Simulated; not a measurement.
Electronic density of states of amorphous In₂₄O₃₈Hf, density 6.62 g/cm³, on a 2×2×2 Γ-centred mesh with a Gaussian width of 0.1 eV; energies count from the Fermi level, whose place inside the gap is arbitrary. Cell and mesh are small, so fine structure isn't converged. The numbers are results of PBE, scalar-relativistic without spin-orbit coupling (plane waves to 420 eV, PAW), not measurements. Sampling: a 2×2×2 Γ-centred mesh; Fermi-Dirac width 0.02 eV; no spin polarisation.

The cell was made by melting and quenching with the CHGNet potential and then relaxed with DFT. O atoms were pushed apart under 1.9 Å during the dynamics, to hinder bonds among them. The hot cell started wider than the set density and was brought back towards it in steps. It is the lowest in DFT energy of 2 quenches. It is a model cell: composition and starting density were chosen by hand, and all elements were melted together. No dispersion term was used. Its density started from a set value of 6.62 and ended at 6.62 g/cm³. Cooling (nominally 280 K/ps over its main leg) ran many orders faster than in experiment, which tends to leave more defects and strain. One small periodic cell is one sample of the glass; other quenches scatter about these values. The volume was held where the preparation left it and the shape relaxed, at a PBE pressure of -1.4 GPa (tension). Stress components on the final sampling reach 1.5 GPa. On a 2×2×2 Γ-centred mesh force components of up to 0.17 eV/Å stay, since the relaxation ran on the zone centre alone.

(E - EF (eV), states/(eV atom)): (-12.00, 0.80); (-11.90, 0.69); (-11.80, 0.70); (-11.70, 0.63); (-11.60, 0.36); (-11.50, 0.19); (-11.40, 0.05); (-11.30, 0.00); (-11.20, 0.00); (-11.10, 0.00); (-11.00, 0.00); (-10.90, 0.06); (-10.80, 0.59); (-10.70, 1.12); (-10.60, 0.42); (-10.50, 0.03); (-10.40, 0.00); (-10.30, 0.00); (-10.20, 0.00); (-10.10, 0.00); (-10.00, 0.00); (-9.90, 0.00); (-9.80, 0.00); (-9.70, 0.00); (-9.60, 0.00); (-9.50, 0.00); (-9.40, 0.00); (-9.30, 0.00); (-9.20, 0.00); (-9.10, 0.00); (-9.00, 0.00); (-8.90, 0.00); (-8.80, 0.00); (-8.70, 0.00); (-8.60, 0.00); (-8.50, 0.00); (-8.40, 0.00); (-8.30, 0.00); (-8.20, 0.00); (-8.10, 0.00); (-8.00, 0.00); (-7.90, 0.00); (-7.80, 0.00); (-7.70, 0.00); (-7.60, 0.00); (-7.50, 0.00); (-7.40, 0.00); (-7.30, 0.00); (-7.20, 0.00); (-7.10, 0.00); (-7.00, 0.00); (-6.90, 0.00); (-6.80, 0.00); (-6.70, 0.00); (-6.60, 0.00); (-6.50, 0.00); (-6.40, 0.00); (-6.30, 0.00); (-6.20, 0.00); (-6.10, 0.00); (-6.00, 0.00); (-5.90, 0.02); (-5.80, 0.14); (-5.70, 0.26); (-5.60, 0.34); (-5.50, 0.46); (-5.40, 0.52); (-5.30, 0.49); (-5.20, 0.46); (-5.10, 0.47); (-5.00, 0.45); (-4.90, 0.41); (-4.80, 0.41); (-4.70, 0.45); (-4.60, 0.44); (-4.50, 0.37); (-4.40, 0.32); (-4.30, 0.27); (-4.20, 0.26); (-4.10, 0.26); (-4.00, 0.33); (-3.90, 0.44); (-3.80, 0.53); (-3.70, 0.62); (-3.60, 0.61); (-3.50, 0.62); (-3.40, 0.65); (-3.30, 0.63); (-3.20, 0.57); (-3.10, 0.63); (-3.00, 0.63); (-2.90, 0.64); (-2.80, 0.68); (-2.70, 0.69); (-2.60, 0.68); (-2.50, 0.68); (-2.40, 0.69); (-2.30, 0.71); (-2.20, 0.72); (-2.10, 0.74); (-2.00, 0.75); (-1.90, 0.77); (-1.80, 0.83); (-1.70, 0.85); (-1.60, 0.89); (-1.50, 0.89); (-1.40, 0.93); (-1.30, 0.96); (-1.20, 1.00); (-1.10, 1.04); (-1.00, 1.13); (-0.90, 1.18); (-0.80, 1.17); (-0.70, 1.21); (-0.60, 1.18); (-0.50, 1.09); (-0.40, 0.77); (-0.30, 0.24); (-0.20, 0.02); (-0.10, 0.00); (0.00, 0.00); (0.10, 0.00); (0.20, 0.01); (0.30, 0.02); (0.40, 0.01); (0.50, 0.00); (0.60, 0.00); (0.70, 0.00); (0.80, 0.00); (0.90, 0.00); (1.00, 0.00); (1.10, 0.00); (1.20, 0.00); (1.30, 0.00); (1.40, 0.01); (1.50, 0.05); (1.60, 0.08); (1.70, 0.06); (1.80, 0.03); (1.90, 0.01); (2.00, 0.01); (2.10, 0.03); (2.20, 0.07); (2.30, 0.11); (2.40, 0.11); (2.50, 0.08); (2.60, 0.07); (2.70, 0.07); (2.80, 0.04); (2.90, 0.04); (3.00, 0.08); (3.10, 0.10); (3.20, 0.10); (3.30, 0.13); (3.40, 0.14); (3.50, 0.15); (3.60, 0.19); (3.70, 0.21); (3.80, 0.26); (3.90, 0.30); (4.00, 0.27); (4.10, 0.23); (4.20, 0.26); (4.30, 0.32); (4.40, 0.31); (4.50, 0.37); (4.60, 0.33); (4.70, 0.34); (4.80, 0.32); (4.90, 0.30); (5.00, 0.32); (5.10, 0.38); (5.20, 0.39); (5.30, 0.39); (5.40, 0.37); (5.50, 0.38); (5.60, 0.38); (5.70, 0.30); (5.80, 0.18); (5.90, 0.20); (6.00, 0.18); (6.10, 0.14); (6.20, 0.21); (6.30, 0.27); (6.40, 0.30); (6.50, 0.31); (6.60, 0.33); (6.70, 0.34); (6.80, 0.29); (6.90, 0.22); (7.00, 0.28); (7.10, 0.32); (7.20, 0.28); (7.30, 0.33); (7.40, 0.34); (7.50, 0.30)

The gap on this mesh is 0.68 eV; the broadening fills part of it in the curve. The small peak at 0.3 eV is the bottom of the conduction band, sampled at the zone centre alone. It is no separate defect level: the band runs on upwards between the mesh points, so the empty stretch above the peak is an artefact of the coarse mesh.
